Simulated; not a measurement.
Cell and atoms of amorphous Si24O49Cu2:

```xyz
75
Lattice="10.3954 0.0000 0.0000 0.0000 10.3954 0.0000 0.0000 0.0000 10.3954" Properties=species:S:1:pos:R:3 pbc="T T T"
Si     7.0155     7.7154     8.8583
Si     7.4539     0.5372     6.1269
Si     4.3135     9.1317     9.5620
Si     4.4296     5.0524     2.0209
Si     3.0151     5.3831     6.8544
Si     9.4704     3.5811    10.2374
Si     3.1227     6.9448     4.2250
Si     7.8746     1.4926     8.8978
Si     0.0054     7.0093     4.1360
Si     8.5262     8.2322     6.3281
Si     5.0090     2.4127     9.4491
Si     7.1559     3.9985     1.8901
Si     2.2147     2.5304     5.5984
Si     9.7524     0.6241     0.2675
Si     0.8112     5.7982     8.9019
Si     9.7907     4.2022     2.8302
Si     0.1775     9.7676     2.9458
Si     4.2365     0.9800     7.2589
Si     4.8243     2.1108     1.8890
Si     5.0617     5.4288     9.3792
Si     9.9245     1.7308     4.7926
Si     2.7878     6.8245     0.0840
Si     3.0825     8.9023     2.0540
Si     9.8472     8.5778     8.9704
O      6.2793     1.6647     8.8554
O      3.0703     1.1666     6.1512
O      8.3250     1.6445     5.2797
O      4.1554     5.4700     8.0571
O      7.3281     7.5698     7.2533
O      2.4878     2.7973     4.0620
O      8.7189     2.8315     8.8199
O      8.1754     4.3627     3.0820
O      3.3582     7.8072     9.3083
O      6.3782     2.5713     2.1205
O      0.0878     9.8932     9.6909
O      0.4669     7.3526     9.2669
O      5.7287     0.7829     6.3203
O      3.9498     3.5306     1.9170
O      0.6090     2.1995     5.9430
O      0.0309     5.4865     3.6212
O      2.2810     7.5994     1.3949
O      2.7928     3.8615     6.3833
O     10.0476     4.7548     9.1629
O      1.8103     9.8939     2.4632
O      8.0800     0.5073     7.6118
O      1.9850     5.5225    10.0190
O     10.1241     8.2077     3.0434
O      3.6405     6.3885     5.6859
O     10.0664     2.7500     3.5417
O      9.7315     0.0739     1.7871
O      4.0185     9.4160     0.7899
O      4.0358     2.3334     8.1607
O      4.4903     1.6221     0.3512
O      6.4182     6.2678     9.3247
O      5.3545     3.9358     9.8387
O     10.3285     0.1763     4.3410
O      1.5662     7.2720     4.5589
O      9.2602     7.1968     5.3037
O      1.5545     5.8470     7.4393
O      3.5375     5.7954     3.1261
O      7.7567     9.4423     5.5111
O      3.7327     8.3212     3.4680
O     10.2216     4.2732     1.2835
O      3.9684    10.1484     8.3228
O      9.7045     8.7403     7.3487
O     10.3536     2.1160     0.1476
O      7.9144     3.9115     0.4698
O      8.3973     8.1189     9.6029
O      4.4760     0.8594     2.8308
O      6.0291     5.2043     2.0730
O      8.1779     0.6226    10.2393
O      5.8820     8.7944     9.3216
O      4.2314     5.9563     0.4856
Cu     5.1396     0.8105     4.5192
Cu     2.2550     1.2623     3.1049
```

Level of theory: PBE, scalar-relativistic without spin-orbit coupling (plane waves to 420 eV, PAW).

It comes from a melt-quench run on a machine-learned potential (CHGNet), relaxed afterwards by DFT. O atoms were pushed apart under 1.9 Å during the dynamics, to hinder bonds among them. The hot cell started wider than the set density and was brought back towards it in steps. It is the lowest in DFT energy of 2 quenches. It is a model cell: composition and starting density were chosen by hand, and all elements were melted together. No dispersion term was used. Its density started from a set value of 2.34 and ended at 2.34 g/cm³. The quench (nominally 480 K/ps over its main leg) was far faster than any real one, so the model tends to hold more defects than a real film. A cell of this size samples the disorder only roughly. The volume was held where the preparation left it, at a PBE pressure of 1.3 GPa. Stress components on the final sampling reach 2.7 GPa.

Cut-offs for bonds: Si-Si 2.60 Å, Si-O 1.96 Å, Si-Cu 2.67 Å, O-O 1.58 Å, O-Cu 2.38 Å, Cu-Cu 2.90 Å. Two cations that share two anions don't count as bonded, nor two that share one unless they lie closer than Si-Si 2.38 Å, Si-Cu 2.60 Å, Cu-Cu 2.82 Å.

Problem. Give the coordination numbers, mean bond lengths and angles.

Solution. 
```
Item                                                              Value
---------------------------------  ------------------------------------
Mean coordination of Si by anions            4.04 (23 with 4, 1 with 5)
Mean coordination of O                       2.08 (45 with 2, 4 with 3)
Mean coordination of Cu by anions             2.50 (1 with 2, 1 with 3)
Mean Si-O bond                     1.645 Å (spread 0.045 Å, 97 counted)
Mean O-Cu bond                      1.947 Å (spread 0.169 Å, 5 counted)
Bond angle at Si                               mean 109.3°, spread 9.2°
Bond angle at O                               mean 131.1°, spread 16.0°
```

Problem. Which atoms depart from the most common coordination of their element?

Solution. Si6 has 5 (O43 1.69 Å, O67 1.71 Å, O66 1.74 Å, O63 1.77 Å, O31 1.77 Å); O37 has 3 (Si2 1.75 Å, Si18 1.77 Å, Cu74 1.90 Å); O44 has 3 (Si23 1.66 Å, Si17 1.71 Å, Cu75 1.93 Å); O69 has 3 (Si19 1.60 Å, Cu74 1.81 Å, Cu75 2.27 Å); O73 has 3 (Si22 1.73 Å, Si4 1.79 Å, Si20 1.80 Å). The two Cu atoms differ, so Cu has no most common coordination: Cu74 has 2 (O69 1.81 Å, O37 1.90 Å) and Cu75 has 3 (O30 1.82 Å, O44 1.93 Å, O69 2.27 Å).

Problem. List the pairs of like atoms that count as bonded by the rules above.

Solution. There are none by these rules.
